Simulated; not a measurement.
Run on Sb (Pm-3m, 1 atom in the cell): relaxation of cell and atoms.

Method of the run: PBEsol, default PAW files made with PBE (plane waves).

The change in words: atoms on their sites; basis.ecutwfc: 420 eV → 295 eV; relax: default → cell and atoms. Reference geometry:
```yaml
crystal:
  lattice:
    - [3.07409, 0.00000, 0.00000]
    - [0.00000, 3.07409, 0.00000]
    - [0.00000, 0.00000, 3.07409]
  atoms:
    - { symbol: Sb, position: [0.00000, 0.00000, 0.00000] }
```

Reference input (self-consistent single point, DFT, PBEsol, plane waves, default PAW files made with PBE): basis.ecutwfc = 420 eV; kpoints.mp_grid.grid = 11 11 11; hamiltonian.xc = pbesol; hamiltonian.pseudopotentials = {kind: paw} (the program's default PAW files); scf.occupations.method = gaussian; scf.occupations.width = 0.1 eV. This run's input differs from it in these lines:

Input:
```diff
@@ -8,3 +8,3 @@
 basis:
-  ecutwfc: 420.0
+  ecutwfc: 295.0
 kpoints:
@@ -20,2 +20,4 @@
     width: 0.1
+relax:
+  cell: {}
 output:
```

The program printed (abridged):

```
   [... SCF lines of the steps left out ...]
relax step   1: F+E_penalty+E_count = -6407.91853953 eV  Δ(F+E_penalty+E_count) = +0.000e0 eV  max|allowed force component| = 0.000e0 eV/Å  Δτ_max = 0.0000 Å  P = -0.399 GPa  Ω = 29.050 Å³  (6 SCF iters, dr2 threshold 1.00e-7 eV, accepted)
relax step   2: F+E_penalty+E_count = -6407.93126722 eV  Δ(F+E_penalty+E_count) = -1.273e-2 eV  max|allowed force component| = 0.000e0 eV/Å  Δτ_max = 0.0000 Å  P = +0.829 GPa  Ω = 28.752 Å³  energy of the carried Pulay correction = +1.313e-2 eV  (4 [...]
   [... lines left out ...]
relax step   9: F+E_penalty+E_count = -6407.92079343 eV  Δ(F+E_penalty+E_count) = -9.389e-4 eV  max|allowed force component| = 0.000e0 eV/Å  Δτ_max = 0.0000 Å  P = -0.003 GPa  Ω = 28.858 Å³  energy of the carried Pulay correction = +9.349e-4 eV  (3 [...]
relax step  10: F+E_penalty+E_count = -6407.92023741 eV  Δ(F+E_penalty+E_count) = +5.560e-4 eV  max|allowed force component| = 0.000e0 eV/Å  Δτ_max = 0.0000 Å  P = -0.012 GPa  Ω = 28.858 Å³  stress off target by 1.25e-2 GPa  SCF on the basis [...]
basis re-selected at this cell: Δ(F+E_penalty+E_count) = +5.560e-4 eV, ΔP = -0.009 GPa vs the last step
Stability not checked: this state was not tested for a lower state beside it, because too few of the mixer's solves of this state at the end of the SCF gave a …
Free energy (F): -6407.920237 eV
Internal energy: -6407.916935 eV  (E = F + TS)
E sigma→0 (E₀):  -6407.918586 eV
Entropy (-TS):   -0.003303 eV (-3.303 meV/atom)
Fermi energy:    10.245167 eV
--- Forces (eV/Å), atoms counted from 1 ---
  atom   1  Sb     0.00000000    -0.00000000     0.00000000
   [... lines left out ...]
to start a new deck from the relaxed geometry:
  cell:  # Å, volume = 28.8577 Å³
    - [3.0672846398212945, 1.6430589838053606e-32, -2.0061770254033706e-36]
    - [1.6430589838053606e-32, 3.0672846398212945, -2.5679065925163143e-34]
    - [-2.0061770254033706e-36, -2.608030133024382e-34, 3.0672846398212945]
  atoms:
    - { symbol: Sb, position: [0.0, 0.0, 0.0] }
```

The run converged.  The full log also holds: “iter 5 did not close the SCF: its close was put off for the readings that it lacked (scf_convergence_deferred on its scf_iter line)”.

Summary of the result:
- Free energy E − TS (on the zero of these files) = -6407.9202 eV
- Fermi level (on the code's own zero) = 10.25 eV
- Pressure = -0.01 GPa
- Final cell = a = 3.0673 Å, b = 3.0673 Å, c = 3.0673 Å, α = 90.00°, β = 90.00°, γ = 90.00°
- Final volume per atom = 28.86 Å³
- Relaxation steps = 10

The starting cell comes from a database of computed structures (which also holds hypothetical and non-ambient phases and stackings), without a prior relaxation at this level. Its lattice was rescaled by up to half a per cent. The relaxation keeps the symmetry of its start, so its end need not be a minimum. The program's pressure includes its estimate of the finite-basis (Pulay) stress. Without the estimate this run gives -7.01 GPa. The cutoff lies below the one recommended for these files.
